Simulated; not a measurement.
```
CELL_PARAMETERS angstrom
      4.34119     0.00000     0.00000
      0.00000     4.34119     0.00000
      0.00000     0.00000    37.53929
ATOMIC_POSITIONS crystal
  Ga 0.00000 0.00000 0.99767
  Sb 0.50000 0.00000 0.03944
  Ga 0.50000 0.50000 0.08102
  Sb 0.00000 0.50000 0.12279
  Ga 0.00000 0.00000 0.16451
  Sb 0.50000 0.00000 0.20626
  Ga 0.50000 0.50000 0.24803
  Sb 0.00000 0.50000 0.28977
  Ga 0.00000 0.00000 0.33159
  Sb 0.50000 0.00000 0.37330
  Ga 0.50000 0.50000 0.41526
  Sb 0.00000 0.50000 0.45660
  In 0.00000 0.00000 0.50465
  As 0.50000 0.00000 0.54605
  In 0.50000 0.50000 0.58778
  As 0.00000 0.50000 0.62919
  In 0.00000 0.00000 0.67080
  As 0.50000 0.00000 0.71224
  In 0.50000 0.50000 0.75379
  As 0.00000 0.50000 0.79525
  In 0.00000 0.00000 0.83676
  As 0.50000 0.00000 0.87826
  In 0.50000 0.50000 0.91974
  As 0.00000 0.50000 0.96169
```

These are PBE (plane waves to 420 eV, PAW) values and carry that method's errors. No spin–orbit coupling; with elements this heavy it can move edges by tenths of an eV. Its k-point mesh 7×7×1, Fermi–Dirac width 0.01 eV.

Question: This cell holds two materials in layers. Name them, and give its gap.

Answer: A (001) superlattice of 6 double layers of GaSb and 6 of InAs (both in the zinc blende type), in-plane lattice that of InP strained by +3 %; the cell holds Ga6Sb6In6As6; its two interfaces are unlike, and offsets are their mean.
* **strain of bulk GaSb held on this lattice, in plane and along the normal**: -1.22 %, then +0.92 %
* **strain of bulk InAs held on this lattice, in plane and along the normal**: -0.77 %, then +0.77 %
* **PBE gap of the superlattice over the mesh and listed points off it**: under 0.05 eV
